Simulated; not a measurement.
The parent structure is TiTe2 in the CdI2 type structure (space group P-3m1, No. 164; a = 3.697 Å, c = 6.384 Å; layered, stacked along the Cartesian z axis).

The change: full substitution Te → O; the structure is relaxed again.

Method: Kohn–Sham DFT with the PBE-D3(BJ) functional, run with PAW and 420 eV plane waves, no spin-orbit coupling.

Q: Give the band edges at the high-symmetry points of the new zone, measured from its valence-band maximum.

A: 
```json
[
 {"point": "Γ", "valence edge (eV)": "-0.12", "conduction edge (eV)": "2.53"},
 {"point": "M", "valence edge (eV)": "-1.29", "conduction edge (eV)": "2.74"},
 {"point": "K", "valence edge (eV)": "-1.13", "conduction edge (eV)": "2.65"},
 {"point": "A", "valence edge (eV)": "-0.45", "conduction edge (eV)": "2.51"},
 {"point": "L", "valence edge (eV)": "-0.53", "conduction edge (eV)": "2.76"},
 {"point": "H", "valence edge (eV)": "-1.52", "conduction edge (eV)": "2.83"}
]
```

The gap is 2.51 eV, indirect, K–Γ (68 % along) → A.

Stability against distortions was not tested. As relaxed here, TiO2 is a hypothetical phase, not in the database extracts checked. All final runs are without spin polarisation.
